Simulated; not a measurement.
Band structure of a (100) slab of FePt (cut from a parent of space group no. 123; 8 atoms in the cell).

```
CELL_PARAMETERS angstrom
      2.75883     0.00000     0.00000
      0.00000     3.77959     0.00000
      0.00000     0.00000    23.54800
ATOMIC_POSITIONS crystal
  Fe 0.00000 0.00000 0.35519
  Fe 0.00000 0.00000 0.47104
  Fe 0.00000 0.00000 0.58689
  Fe 0.00000 0.00000 0.70273
  Pt 0.50000 0.50000 0.29727
  Pt 0.50000 0.50000 0.41311
  Pt 0.50000 0.50000 0.52896
  Pt 0.50000 0.50000 0.64481
```
Moments meant for the start (each program seeds them in its own way; μB, in the order of the atoms Fe Fe Fe Fe Pt Pt Pt Pt): 4.0 4.0 4.0 4.0 0.0 0.0 0.0 0.0.

Computed with PBE, PAW files (plane waves).

Settings: kpoints.mp_grid.grid = 11 8 1; hamiltonian.xc = pbe; hamiltonian.pseudopotentials = {kind: paw} (the program's default PAW files); magnetization.spin_polarized = true; scf.occupations.method = fermi_dirac; scf.occupations.width = 0.1 eV; kpoints.band_path.npoints = 16; efield.axis = 3; efield.dipole_correction = true.

The starting cell comes from a database of computed structures (which also holds hypothetical and non-ambient phases and stackings), without a prior relaxation at this level. The slab is cut from that crystal, and its faces are unrelaxed. Its lattice was rescaled in the plane by a random factor within 2.5 % of one. Spin-orbit coupling is off. The magnetic order is the one reached from the typed start; others were not searched systematically.

These are the values that this program gave, and no reference: magnetic slabs can end in a higher state.

Levels in eV from the Fermi level, bands 73 to 80 of the first spin channel:
| point | 73 | 74 | 75 | 76 | 77 | 78 | 79 | 80 |
|---|---|---|---|---|---|---|---|---|
| Γ | -0.94 | -0.65 | -0.62 | -0.52 | 0.15 | 1.66 | 2.78 | 3.44 |
| X | 0.08 | 0.50 | 1.14 | 1.63 | 1.83 | 1.86 | 1.89 | 2.15 |
| S | 0.23 | 0.33 | 1.99 | 2.18 | 3.93 | 4.14 | 4.37 | 4.58 |
| Y | -0.85 | -0.83 | -0.78 | -0.69 | -0.67 | -0.61 | -0.34 | -0.03 |

Bands cross the Fermi level along this path, so the cell is metallic at this level.

The net moment of the cell came out as 13.97 μB.

Keys are those of the program.
